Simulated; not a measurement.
The reference is ZnInGaO₄ (space group R3m, No. 160).

```xyz
7
Lattice="1.6780 0.9688 8.7047 -1.6780 0.9688 8.7047 0.0000 -1.9376 8.7047" Properties=species:S:1:pos:R:3 pbc="T T T"
In     0.0000     0.0000    26.0335
Ga     0.0000     0.0000     5.5611
Zn     0.0000     0.0000    20.4001
O      0.0000     0.0000     3.5640
O      0.0000     0.0000    22.9534
O      0.0000     0.0000     7.5411
O      0.0000     0.0000    18.4029
```

Cartesian axes are those of the cell as printed.

Calculations: PBE, PAW, 420 eV (no spin-orbit coupling), earlier PAW set.

One thing is altered: a pure shear with ε_xy = ε_yx = -0.0050, atoms relaxed at fixed cell.

### Question
Predict the stress tensor and what it implies for the stiffness.

### Answer
Stress of the strained cell less that of the base (GPa, compression positive):
```
  -0.01    0.55   -0.09
   0.55    0.01    0.00
  -0.09    0.00    0.00
```

Then −Δσ/γ with γ = 2ε = -0.0100 gives relaxed-ion elastic constants: C66 ≈ 55 GPa.

Whether these cells are dynamically stable was not tested.
